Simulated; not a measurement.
An F-capped Ge nanowire along [110], 8 atoms a period besides the caps, relaxed period 4.215 Å, atoms relaxed at each strain.

```
strain  energy (meV a period)  axial force (nN)
------  ---------------------  ----------------
-0.015                  +17.5             -0.88
+0.015                  +15.7             +0.78
```

Method: PBE (plane waves to 420 eV, PAW). Mesh 1×1×8. No spin polarisation. One-dimensional cell, images about 11 Å apart. An idealised model, cut from the bulk lattice. Only distortions within the start's symmetry and period were free. Values not marked SOC lack spin–orbit coupling. Buckling under compression is shut out by symmetry and the short period. Energies are free energies at a Fermi–Dirac width of 0.02 eV, from the unstrained cell.

Largest distance between nuclei across the axis 9.6 Å.

Question: Work out the axial stiffness dF/dε in two ways, and what it means for a modulus.

Answer: From the forces: (+0.78 − (-0.88))/0.030 = 55.3 nN. From the energies: (E₊ + E₋)/(ε² c) = 0.0332 eV/(0.015² × 4.215 Å) = 35.01 eV/Å = 56.1 nN. The two agree to within 2 %. A modulus needs an area, which is a convention at this size: a disc as wide as the nuclei (9.6 Å) gives 76 GPa, one 2.5 Å wider 48 GPa.
